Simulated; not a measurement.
**A computed series for YN: response to strain**

Consider YN in the rock salt structure (space group Fm-3m, No. 225; a = 4.9058 Å). Axes: x, y, z lie along the cube axes.

Strains are applied to the cell and any free atomic positions relax.

The values are results of PBE, spin-orbit coupling left out, not measurements.

Notes on the quantities. pressure: mean of the normal stresses, compression positive.

| variant | volume per atom | pressure | band gap | smallest direct gap |
|---|---|---|---|---|
| base | 14.76 Å³ | 0.00 GPa | 0.21 eV | 0.61 eV |
| tensor shear ε_xy = +0.57 % | 14.76 Å³ | 0.00 GPa | 0.19 eV | 0.58 eV |
| tensor shear ε_xy = +0.29 % | 14.76 Å³ | 0.00 GPa | 0.20 eV | 0.59 eV |
| tensor shear ε_xy = +2.00 % | 14.75 Å³ | 0.02 GPa | 0.11 eV | 0.48 eV |
| tensor shear ε_xy = +1.43 % | 14.76 Å³ | 0.01 GPa | 0.14 eV | 0.52 eV |
| tensor shear ε_xy = +1.71 % | 14.75 Å³ | 0.01 GPa | 0.13 eV | 0.50 eV |
| tensor shear ε_xy = +1.14 % | 14.76 Å³ | 0.00 GPa | 0.16 eV | 0.54 eV |
| tensor shear ε_xy = +0.86 % | 14.76 Å³ | 0.00 GPa | 0.17 eV | 0.56 eV |

Stability against distortions was not tested. A zero or small gap of YN can be the functional's error rather than a property of the material.
